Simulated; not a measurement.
# HfTe₂ (P-3m1, No. 164, 3 atoms in the cell; start mp-32887)

All values below come from r²SCAN (PAW).

Settings: plane-wave cutoff 560 eV, 18×18×8 k mesh (along the axes of the cell as run), Fermi–Dirac smearing 0.05 eV, scalar-relativistic PAW data made under PBE.

Cell (relaxed at this level):

```
HfTe2
1.0
    4.00938     0.00000     0.00000
   -2.00469     3.47222     0.00000
    0.00000     0.00000     7.00980
Hf Te
1 2
Direct
  0.00000   0.00000   0.00000
  0.33333   0.66667   0.24755
  0.66667   0.33333   0.75245
```

```yaml
band_gap: zero (no gap)
```

Note: the relaxation could not lower the start's symmetry, so the cell can be a saddle point above a distorted one; the cell has widely spaced layers and the level no dispersion term, so their spacing and the moduli can rest on weak binding.

Spin–orbit coupling is not included; it can open a gap where bands touch, and shift volumes and moduli.

Computed values are for the static lattice.

A start named mp-… is a Materials Project structure, which need not be a measured phase.
